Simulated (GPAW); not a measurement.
Input and output of a self-consistent single point for a sheet of TiS₂ (3 atoms in the cell) (GPAW).

Method: PBE+U, GPAW PAW datasets PBE (gpaw-data 1.0.1) (plane waves; GPAW).

```
TiS2
1.0
    3.42375     0.00000     0.00000
   -1.71187     2.96505     0.00000
    0.00000     0.00000    16.78371
Ti S
1 2
Direct
  0.99754   0.99573   0.50225
  0.33380   0.66061   0.58227
  0.66866   0.34366   0.41548
```

Reference input (self-consistent single point, DFT PBE, plane waves, GPAW PAW datasets PBE (gpaw-data 1.0.1)): mode = pw; ecut = 850 eV; xc = PBE; kpts = 8 8 1; mesh shift (steps) = 0 0 0; occupations.name = methfessel-paxton; occupations.width = 0.136 eV; occupations.order = 0; nbands = -9; convergence.density = 1e-05 e/electron; symmetry.symmorphic = false; symmetry.tolerance = 0.0005. This run's input differs from it in these lines:

```diff
@@ -15,2 +15,3 @@
             xc='PBE',
+            setups={'Ti': ':d,8.0'},
             kpts={'size': (8, 8, 1), 'gamma': True},
```

Output, abridged:

```
     iter     time        total  log10-change:
                         energy   eigst   dens
iter:   1 --:--:--   -15.613503
iter:   2 --:--:--   -14.933170   -0.81  -1.00
iter:   3 --:--:--   -13.344185   -1.00  -1.05
iter:   4 --:--:--   -13.336376   -2.07  -1.26
iter:   5 --:--:--   -13.507876   -0.98  -1.32
iter:   6 --:--:--   -13.459016   -1.95  -1.55
iter:   7 --:--:--   -13.406833   -2.21  -1.58
iter:   8 --:--:--   -13.472410   -2.25  -1.79
iter:   9 --:--:--   -13.470137   -2.91  -2.16
iter:  10 --:--:--   -13.472329c  -3.66  -2.42
iter:  11 --:--:--   -13.482317   -3.40  -2.47
iter:  12 --:--:--   -13.486340   -3.70  -2.60
   [... lines left out ...]
iter:  17 --:--:--   -13.489471c  -5.44  -3.40
   [... 5 lines left out ...]
iter:  23 --:--:--   -13.489468c  -6.88  -3.95
iter:  24 --:--:--   -13.489479c  -6.45  -3.99
iter:  25 --:--:--   -13.489481c  -7.04  -4.14
iter:  26 --:--:--   -13.489482c  -6.74  -4.22
iter:  27 --:--:--   -13.489483c  -7.54c -4.62
iter:  28 --:--:--   -13.489483c  -7.92c -4.66
iter:  29 --:--:--   -13.489483c  -8.05c -4.72
iter:  30 --:--:--   -13.489483c  -8.44c -4.76
iter:  31 --:--:--   -13.489483c  -8.04c -4.79
iter:  32 --:--:--   -13.489483c  -8.10c -4.94
iter:  33 --:--:--   -13.489483c  -8.63c -4.97
iter:  34 --:--:--   -13.489483c  -9.11c -5.08c
Converged after 34 iterations.

Dipole moment: (0.051393, 0.231264, 0.020578) |e|*Ang

Energy contributions relative to reference atoms: (reference = -44939.254077)

Kinetic:        +20.881424
Potential:      -24.130341
External:        +0.000000
XC:             -10.718621
Entropy (-ST):   -0.000000
Local:           +0.478054
SIC:             +0.000000
--------------------------
Free energy:    -13.489483
Extrapolated:   -13.489483

Showing only first 2 kpts
 Kpt  Band  Eigenvalues  Occupancy
  0    10     -1.93715    2.00000
  0    11     -1.87131    2.00000
  0    12     -0.03239    0.00000
  0    13     -0.02672    0.00000

  1    10     -2.86029    2.00000
  1    11     -2.32412    2.00000
  1    12     -0.00004    0.00000
  1    13      0.53200    0.00000

Fermi level: -1.30709

Gap: 1.232 eV
Transition (v -> c):
   [... lines left out ...]
Direct gap: 1.839 eV
Transition at: (s=0, k=0, n=11, [0.00, 0.00, 0.00])
Energy (eV): -13.489483

Forces in eV/Ang:
  0 Ti    0.04181    0.13011   -1.15454
  1 S    -0.10755    0.10795    1.24934
  2 S     0.06582   -0.23757   -0.09555

Stress tensor:
    -0.015838    -0.000493     0.001414
    -0.000493    -0.017329    -0.002891
     0.001414    -0.002891    -0.010450
Stress (GPa, Voigt): [-2.5375 -2.7764 -1.6743 -0.4631  0.2266 -0.0789]
```

The run converged in 34 iterations. GPAW prints stress with tension positive. Against the reference run the largest force goes from 0.779 to 1.259 eV/Å.

The starting cell was generated: these elements placed on a structure prototype, without a prior relaxation; it need not be a known phase or ordering of this composition. Its atoms were displaced at random. Spin polarisation is off, so a magnetic state, if there is one, cannot be reached. The U value is a test value, and with U on an open shell several self-consistent states can exist. Forces in this geometry exceed 1 eV/Å. The log's line on a gap gives a spacing of levels on this mesh, which the program prints for metals too.

Cost on one core of a shared machine: roughly 2 min.
